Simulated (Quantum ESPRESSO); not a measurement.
Quantum ESPRESSO run on YHfF7 (P2_1, 18 atoms in the cell): self-consistent single point

Level of theory: LDA (PZ), GBRV 1.5 ultrasoft (LDA) pseudopotentials (plane waves; Quantum ESPRESSO 7.5).

The input file:

```fortran
&control
    calculation = 'scf'
    prefix = 'YHfF7'
    outdir = './tmp'
    pseudo_dir = './'
    tprnfor = .true.
    tstress = .true.
/
&system
    ibrav = -12
    celldm(1) = 11.3412177931
    celldm(2) = 0.947102014592
    celldm(3) = 1.360705485361
    celldm(5) = -0.217955931238
    nat = 18
    ntyp = 3
    ecutwfc = 40
    ecutrho = 320
    occupations = 'fixed'
    nbnd = 78
/
&electrons
    conv_thr = 1.0e-11
/
ATOMIC_SPECIES
Y     88.9058  y_lda_v1.4.uspp.F.UPF
Hf   178.4900  hf_lda_v1.uspp.F.UPF
F     18.9984  f_lda_v1.4.uspp.F.UPF
ATOMIC_POSITIONS crystal
Y     0.3442000000    0.8010700000    0.3129600000
Y     0.6558000000    0.3010700000    0.6870400000
Hf    0.1879500000    0.7918900000    0.7746100000
Hf    0.8120500000    0.2918900000    0.2253900000
F     0.5434100000    0.6068200000    0.5233000000
F     0.4565900000    0.1068200000    0.4767000000
F     0.0692400000    0.0689500000    0.2300700000
F     0.9307600000    0.5689500000    0.7699300000
F     0.0462400000    0.5465300000    0.2406100000
F     0.9537600000    0.0465300000    0.7593900000
F     0.5475800000    0.5085200000    0.2108300000
F     0.4524200000    0.0085200000    0.7891700000
F     0.2424400000    0.8011000000    0.0229400000
F     0.7575600000    0.3011000000    0.9770600000
F     0.1336300000    0.7949000000    0.5250900000
F     0.8663700000    0.2949000000    0.4749100000
F     0.6180900000    0.0038600000    0.2147600000
F     0.3819100000    0.5038600000    0.7852400000
K_POINTS automatic
4 4 3  1 1 1
```

Log, with long lists cut:

```
     G-vector sticks info
     --------------------
     sticks:   dense  smooth     PW     G-vecs:    dense   smooth      PW
     Sum        3113    1547    431               177371    62733    9165

     bravais-lattice index     =          -12
     lattice parameter (alat)  =      11.3412  a.u.
     unit-cell volume          =    1834.7266 (a.u.)^3
     number of atoms/cell      =           18
     number of atomic types    =            3
     number of electrons       =       144.00
     number of Kohn-Sham states=           78
     kinetic-energy cutoff     =      40.0000  Ry
     charge density cutoff     =     320.0000  Ry
     scf convergence threshold =      1.0E-11
     mixing beta               =       0.7000
     number of iterations used =            8  plain     mixing
     Exchange-correlation=  SLA  PZ   NOGX NOGC
                           (   1   1   0   0   0   0   0)

     crystal axes: (cart. coord. in units of alat)
               a(1) = (   1.000000   0.000000   0.000000 )
               a(2) = (   0.000000   0.947102   0.000000 )
               a(3) = (  -0.296574   0.000000   1.327992 )

     reciprocal axes: (cart. coord. in units 2 pi/alat)
               b(1) = (  1.000000 -0.000000  0.223325 )
               b(2) = (  0.000000  1.055852 -0.000000 )
               b(3) = (  0.000000  0.000000  0.753016 )

     ./y_lda_v1.4.uspp.F.UPF
     Pseudo is Ultrasoft + core correction, Zval = 11.0
     Using radial grid of  885 points,  6 beta functions with:
     Q(r) pseudized with  8 coefficients,  rinner =    1.200   1.200   1.200
                                                       1.200   1.200

     ./hf_lda_v1.uspp.F.UPF
     Pseudo is Ultrasoft + core correction, Zval = 12.0
     Using radial grid of  921 points,  8 beta functions with:
     Q(r) pseudized with  6 coefficients,  rinner =    1.200   1.200   1.200
   [... lines left out ...]
                       cart. coord. in units 2pi/alat
        k(    1) = (   0.1250000   0.1319816   0.1534184), wk =   0.1666667
        k(    2) = (   0.1250000   0.1319816  -0.3485926), wk =   0.1666667
        k(    3) = (   0.1250000   0.1319816  -0.0975871), wk =   0.1666667
        k(    4) = (   0.1250000   0.3959447   0.1534184), wk =   0.1666667
        k(    5) = (   0.1250000   0.3959447  -0.3485926), wk =   0.1666667
        k(    6) = (   0.1250000   0.3959447  -0.0975871), wk =   0.1666667
        k(    7) = (   0.3750000   0.1319816   0.2092496), wk =   0.1666667
        k(    8) = (   0.3750000   0.1319816  -0.2927614), wk =   0.1666667
        k(    9) = (   0.3750000   0.1319816  -0.0417559), wk =   0.1666667
        k(   10) = (   0.3750000   0.3959447   0.2092496), wk =   0.1666667
        k(   11) = (   0.3750000   0.3959447  -0.2927614), wk =   0.1666667
        k(   12) = (   0.3750000   0.3959447  -0.0417559), wk =   0.1666667

     Dense  grid:   177371 G-vectors     FFT dimensions: (  72,  64,  90)

     Smooth grid:    62733 G-vectors     FFT dimensions: (  45,  48,  64)

     Initial potential from superposition of free atoms

     starting charge     139.9925, renormalised to     144.0000

     negative rho (up, down):  2.207E-01 0.000E+00
     Self-consistent Calculation

     iteration #  1     ecut=    40.00 Ry     beta= 0.70
     Davidson diagonalization with overlap
     ethr =  1.00E-02,  avg # of iterations =  2.0

     Threshold (ethr) on eigenvalues was too large:
     Diagonalizing with lowered threshold

     Davidson diagonalization with overlap
     ethr =  8.52E-04,  avg # of iterations =  1.0

     negative rho (up, down):  2.226E-01 0.000E+00

     total energy              =   -1185.21622233 Ry
     estimated scf accuracy    <       1.22687629 Ry

     iteration #  2     ecut=    40.00 Ry     beta= 0.70
     Davidson diagonalization with overlap
     ethr =  8.52E-04,  avg # of iterations =  3.0

     negative rho (up, down):  2.255E-01 0.000E+00

     total energy              =   -1185.43254065 Ry
     estimated scf accuracy    <       0.68991525 Ry

     iteration #  3     ecut=    40.00 Ry     beta= 0.70
     Davidson diagonalization with overlap
     ethr =  4.79E-04,  avg # of iterations =  2.0

     negative rho (up, down):  2.278E-01 0.000E+00

     total energy              =   -1185.60727989 Ry
     estimated scf accuracy    <       0.03693649 Ry

   [... 8 blocks of this kind left out ...]

     iteration # 12     ecut=    40.00 Ry     beta= 0.70
     Davidson diagonalization with overlap
     ethr =  1.05E-12,  avg # of iterations =  2.1

     negative rho (up, down):  2.293E-01 0.000E+00

     total energy              =   -1185.61557278 Ry
     estimated scf accuracy    <          1.3E-10 Ry

     iteration # 13     ecut=    40.00 Ry     beta= 0.70
     Davidson diagonalization with overlap
     ethr =  1.00E-13,  avg # of iterations =  2.8

     negative rho (up, down):  2.293E-01 0.000E+00
     End of self-consistent calculation

          k = 0.1250 0.1320 0.1534 (  7846 PWs)   bands (ev):

   -57.6551 -57.6551 -36.8240 -36.8163 -26.6862 -26.6857 -26.6672 -26.6666
   -26.6617 -26.6602 -19.0867 -19.0264 -18.9380 -18.8195 -18.7431 -18.6572
   -18.5643 -18.4254 -18.3138 -18.1754 -18.1049 -18.0052 -17.7073 -17.6535
   -16.4622 -16.4024 -16.1907 -16.1748 -15.5972 -15.4627  -2.3844  -2.2746
    -2.1223  -2.1065  -1.8290  -1.7704  -1.4940  -1.4449  -1.3226  -1.2169
    -1.1497  -0.9986  -0.9154  -0.8379  -0.7726  -0.6520  -0.5526  -0.3545
    -0.3102  -0.2093  -0.1136  -0.0653   0.0666   0.0801   0.1502   0.1952
     0.2806   0.3163   0.3412   0.3941   0.4451   0.4845   0.5980   0.7052
     0.7302   0.8230   0.8950   0.9542   1.0346   1.3315   1.3900   1.4921
     8.4701   8.5131   8.7716   8.8285   8.8955   8.9581

          k = 0.1250 0.1320-0.3486 (  7836 PWs)   bands (ev):

   -57.6551 -57.6551 -36.8240 -36.8163 -26.6862 -26.6857 -26.6672 -26.6666
   -26.6606 -26.6603 -19.1288 -19.0481 -18.9798 -18.8602 -18.7552 -18.6565
   -18.6017 -18.4233 -18.2837 -18.1813 -17.9829 -17.7525 -17.7350 -17.6948
   -16.5191 -16.4176 -16.2239 -16.2064 -15.5977 -15.4761  -2.2559  -2.2310
    -2.1413  -2.0744  -1.9051  -1.8677  -1.5204  -1.4223  -1.4028  -1.2307
    -1.0740  -0.9798  -0.8715  -0.7451  -0.7392  -0.6080  -0.5049  -0.4154
    -0.3533  -0.1833  -0.1433  -0.0795   0.0192   0.0456   0.0731   0.1965
     0.2572   0.3096   0.4096   0.4268   0.4750   0.5625   0.6332   0.7031
     0.7384   0.7746   0.8522   0.9003   0.9778   1.3197   1.3826   1.4883
     8.4812   8.5100   8.7210   8.8240   8.8856   8.9483

   [... 10 blocks of this kind left out ...]

     highest occupied, lowest unoccupied level (ev):     1.5043    8.4680

!    total energy              =   -1185.61557278 Ry
     estimated scf accuracy    <          8.3E-12 Ry

     The total energy is the sum of the following terms:
     one-electron contribution =    -568.33122677 Ry
     hartree contribution      =     349.26823443 Ry
     xc contribution           =    -333.65416245 Ry
     ewald contribution        =    -632.89841799 Ry

   [... lines left out ...]
     atom    7 type  3   force =     0.00003837   -0.00225451    0.00387802
     atom    8 type  3   force =    -0.00003837   -0.00225451   -0.00387802
     atom    9 type  3   force =     0.00074051   -0.00088364    0.00260100
     atom   10 type  3   force =    -0.00074051   -0.00088364   -0.00260100
     atom   11 type  3   force =     0.00321564    0.00169447    0.00492499
     atom   12 type  3   force =    -0.00321564    0.00169447   -0.00492499
     atom   13 type  3   force =     0.00154730   -0.00010601    0.00120346
     atom   14 type  3   force =    -0.00154730   -0.00010601   -0.00120346
     atom   15 type  3   force =     0.00797271    0.00007852    0.00438071
     atom   16 type  3   force =    -0.00797271    0.00007852   -0.00438071
     atom   17 type  3   force =    -0.00378537    0.00347610    0.00464162
     atom   18 type  3   force =     0.00378537    0.00347610   -0.00464162

     Total force =     0.022663     Total SCF correction =     0.000012

     negative rho (up, down):  2.293E-01 0.000E+00
          total   stress  (Ry/bohr**3)                   (kbar)     P=      -47.67
  -0.00031413   0.00000000   0.00000450          -46.21        0.00        0.66
   0.00000000  -0.00031552   0.00000000            0.00      -46.41        0.00
   0.00000450   0.00000000  -0.00034245            0.66        0.00      -50.38

   JOB DONE.
```

The run converged in 13 iterations.

The starting cell comes from a database of computed structures (which also holds hypothetical and non-ambient phases and stackings), without a prior relaxation at this level. Its lattice was rescaled by a random factor within 2.5 % of one. Spin-orbit coupling is off. With a pressure of about -5 GPa the cell is away from its equilibrium volume at this level. The shifted mesh does not hold Γ, so a gap read on it misses any band edge there.

Cost on one core of a shared machine: roughly 5 min.
